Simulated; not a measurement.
Ga(As,N): Ga4As3N

A 16-atom cell of Ga(As,N) started in the zinc blende structure, site fractions As 0.750, N 0.250, short-range order -0.11 among the nearest mixed sites of the first mixed sublattice (0 is random, a negative value favours unlike neighbours), space group Amm2 at the end, an ordered arrangement that its symmetry holds.

The mixing enthalpy is taken against the end members in the zinc blende type (which need not be the stable form of GaN), relaxed in the same cell and mesh.

Levels used, each named beside its values: PBE (plane waves to 420 eV, PAW); HSE06 (plane waves to 420 eV, PAW). Geometries and values that name no level are of the first. Scalar-relativistic, without spin–orbit coupling; PBE gaps are too small against experiment. Its k-point mesh 4×4×4, Fermi–Dirac width 0.01 eV. HSE06 ran on meshes of its own (3×3×3); its edges and gaps are taken over the mesh and over extra points off it, mostly where PBE has its edges.

- volume per atom = 20.42 Å³
- As–Ga bonds (within 1.22 times the sum of covalent radii) = 2.455 Å on average, from 2.379 to 2.542 (24)
- Ga–N bonds (within 1.22 times the sum of covalent radii) = 2.141 Å on average, from 2.049 to 2.233 (8)
- mixing enthalpy per site of the mixed sublattice = 443 meV
- departure of the mean lattice parameter from Vegard's line = +0.4 %
- PBE gap over the mesh and listed points off it = closed or nearly so
- HSE06 gap (3×3×3 mesh) = 0.05 eV
- gap bowing from this cell (HSE06) = 7.4 eV

```yaml
crystal:
  lattice:
    - [0.00000, 5.45376, 5.45376]
    - [5.46793, -0.01258, 5.46634]
    - [5.46793, 5.46634, -0.01258]
  atoms:
    - { symbol: Ga, position: [0.01418, 0.01873, 0.95292] }
    - { symbol: Ga, position: [0.97415, 0.02585, 0.52585] }
    - { symbol: Ga, position: [0.00211, 0.49789, 0.99789] }
    - { symbol: Ga, position: [0.01418, 0.45292, 0.51873] }
    - { symbol: Ga, position: [0.51418, 0.01873, 0.95292] }
    - { symbol: Ga, position: [0.47415, 0.02585, 0.52585] }
    - { symbol: Ga, position: [0.50211, 0.49789, 0.99789] }
    - { symbol: Ga, position: [0.51418, 0.45292, 0.51873] }
    - { symbol: As, position: [0.12634, 0.12156, 0.12577] }
    - { symbol: N, position: [0.12114, 0.12886, 0.62886] }
    - { symbol: As, position: [0.12158, 0.62842, 0.12842] }
    - { symbol: As, position: [0.12634, 0.62577, 0.62156] }
    - { symbol: As, position: [0.62634, 0.12156, 0.12577] }
    - { symbol: N, position: [0.62114, 0.12886, 0.62886] }
    - { symbol: As, position: [0.62158, 0.62842, 0.12842] }
    - { symbol: As, position: [0.62634, 0.62577, 0.62156] }
```
